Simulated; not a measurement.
Consider a periodic stack without vacuum, C49 TiSi2 (0 1 0) on germanium (0 0 1) (film strained to the substrate, started from cuts of the bulks and a machine-learned relaxation; slabs Ge48 and Ti20Si40, which can lie off the formulas): substrate slab Ge48, film Ti20Si40, surface cells [[2, 0], [2, 2]] and [[-1, 2], [-2, -1]], film strained by +1.8 and +2.7 %, outermost planes Ge/Ge and Si/Si as cut, which need not be the usual terminations and can put a slab off its formula. Its start:

```xyz
108
Lattice="8.1459 0.0000 0.0195 0.0000 8.1459 0.0075 2.7928 0.0298 30.8818" Properties=species:S:1:pos:R:3 pbc="T T T"
Ge     8.2907     0.1214     2.3110
Ge     4.0289    -0.0415     2.1277
Ge     8.3480     4.0279     2.1040
Ge     4.2613     4.0381     2.2645
Ge     6.1830     4.3245     0.6388
Ge     2.2923     3.4100     0.8917
Ge     6.2185     0.2750     0.9817
Ge     2.0493     0.2612     0.5815
Ge     6.1633     2.0312     5.1401
Ge     2.1331     2.0446     5.1284
Ge     6.1913     6.1053     5.0147
Ge     2.0538     6.1129     5.0823
Ge     8.2296     2.1405     3.7364
Ge     4.1677     1.9648     3.6623
Ge     8.2479     6.0924     3.5595
Ge     4.0936     6.1052     3.6383
Ge     8.1567    -0.0112     8.0208
Ge     4.1111    -0.0239     7.9756
Ge     8.1571     4.0935     8.0065
Ge     4.1103     4.1080     7.9840
Ge     6.1423     4.1099     6.5241
Ge     2.0647     4.0901     6.5538
Ge     6.1540    -0.0458     6.5240
Ge     2.0537    -0.0086     6.5518
Ge     6.0601     2.0607    10.8916
Ge     2.0222     2.0409    10.8327
Ge     6.0796     6.0472    10.9567
Ge     2.0117     6.0928    10.8964
Ge     8.1079     2.0479     9.4409
Ge     4.0677     2.0417     9.3895
Ge     8.1127     6.1042     9.4899
Ge     4.0743     6.1107     9.4732
Ge     8.0175     0.0667    13.6787
Ge     3.9473    -0.1304    13.7809
Ge     8.0670     3.9743    13.8309
Ge     3.9037     3.9302    13.8454
Ge     6.0021     4.0200    12.4394
Ge     1.9366     4.0353    12.3327
Ge     5.9618    -0.0088    12.2910
Ge     1.9607     0.0080    12.2881
Ge     5.7111     2.0841    16.8184
Ge     1.6804     1.1766    16.6475
Ge     6.1009     6.1778    16.4512
Ge     1.8966     6.0405    16.8116
Ge     7.8612     1.9351    15.3485
Ge     3.7420     1.8518    15.2416
Ge     8.1272     6.1514    15.0419
Ge     3.8692     5.9778    15.2831
Ti     3.7876     7.1445    29.3748
Ti     7.4333     5.6136    29.3740
Ti    10.5029     4.1631    29.2806
Ti     5.7148     2.1969    29.5355
Ti     8.7890     0.5735    29.3297
Ti     6.3879     8.0598    25.4523
Ti     9.6335     6.4878    25.3804
Ti     4.8105     4.7557    25.4708
Ti     8.0240     3.2064    25.4601
Ti     3.1564     1.5804    25.4753
Si     3.9623     7.2465    24.9292
Si     7.2121     5.6252    24.9269
Si     2.3386     4.0218    24.9466
Si     5.6101     2.3439    24.9422
Si     8.8586     0.7835    24.9091
Si     6.3231     7.8949    29.2949
Si     9.6581     6.4790    30.4590
Si     4.9084     4.7955    29.7149
Si     8.1100     3.0638    29.5234
Si     3.0903     1.6112    29.4124
Si     4.7410     0.7109    27.4883
Si     8.0346     7.1947    27.3547
Si     3.1348     5.6554    27.2835
Si     6.4080     3.9658    27.5815
Si     9.6341     2.3411    27.4822
Si     5.5836     6.3882    27.4456
Si     8.8849     4.7947    27.3637
Si     4.0716     3.1363    27.5648
Si     7.2298     1.5298    27.3860
Si    10.4626     8.0494    27.4253
Ti     4.7933     0.7939    22.8145
Ti     8.0520     7.2906    22.8463
Ti     3.1461     5.6236    22.8450
Ti     6.4189     3.9812    22.8638
Ti     9.7143     2.3854    22.8242
Ti     5.8746     6.3950    19.0057
Ti     8.9083     4.8662    18.9169
Ti     4.4183     3.2922    18.9118
Ti     7.5122     1.5259    18.8715
Ti     2.4094     8.0051    18.8537
Si     4.9194     0.6549    18.7476
Si     8.1384     7.2941    17.9755
Si     3.3602     5.6234    19.0048
Si     6.6618     4.1115    17.8647
Si    10.0231     2.5475    18.6973
Si     5.5968     6.4620    23.3507
Si     8.8508     4.8096    23.3556
Si     3.9729     3.1968    23.3787
Si     7.2429     1.5718    23.3290
Si     2.3660     8.0991    23.3347
Si     4.1486     7.2356    20.8945
Si     7.4103     5.5670    20.9369
Si     2.5342     3.9734    20.8001
Si     5.8115     2.3086    20.8184
Si     9.0601     0.7067    20.8729
Si     6.5480     8.1051    20.8707
Si     9.7590     6.4554    20.8737
Si     4.9355     4.8543    20.9410
Si     8.1644     3.1835    20.8718
Si     3.2938     1.5981    20.6990
```

The start was prepared with a machine-learned potential, and the result is one local minimum, with the in-plane cell held and forces under 0.04 eV/Å; the film can end far from its bulk form.

All values below come from PBE (plane waves to 420 eV, PAW). Spin–orbit coupling is left out; the runs are not spin-polarised; PBE gaps are too small against experiment. Its k-point mesh 3×3×1, Fermi–Dirac width 0.05 eV.

### Question
Predict the relaxed interface.

### Answer
The period comes out as 31.51 Å, the heights between the nearest atoms of the two slabs at the two interfaces comes out as 1.51 and 1.50 Å and the Ge–Si contacts across the interfaces within 1.22 times the sum of covalent radii is 12, mean 2.59 Å. The Ge–Ti contacts across the interfaces within 1.22 times the sum of covalent radii is 8, mean 2.74 Å.
